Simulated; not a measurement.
Defect migration in RbAlF4 (P4/mbm): F vacancy, charge state +1. The step: a nearby F atom hops onto the vacant site; the atom moves 2.58 Å along (0.00, -0.01, -0.40) of the unit cell; the moving atom starts with neighbours Al at 1.82 Å and ends with Al at 1.82 Å. A PBE band (plane-wave PAW, the Γ point alone, 96 host sites, 63 SCF runs with any check of the saddle's order, static, no finite-size correction) gives a forward barrier of 0.84 eV. The check of the saddle point's order was inconclusive, and it lies on a symmetry element of the cell, where a band can be held. The charge state is imposed; whether it is stable for some Fermi level was not computed. Forms of the defect that were not tried may lie lower.

Single points at the band's start and saddle point can refine it. Rough cost of one point, in units of the band's mean SCF on the same machine:

```tsv
Level	Cost of one point
PBE, a 2×2×2 k-point mesh shifted by half a step	about 10
r2SCAN at 500 eV, the Γ point alone	about 3
HSE06, Γ point alone	about 20
```

Which of these move the barrier by more than 0.1 eV, and how far does each move it?

PBE, a 2×2×2 k-point mesh shifted by half a step: 0.00 eV; r2SCAN at 500 eV, the Γ point alone: +0.14 eV; HSE06, Γ point alone: +0.07 eV. Each functional is compared with PBE at the same k-points.

The program is an electronic-structure code.
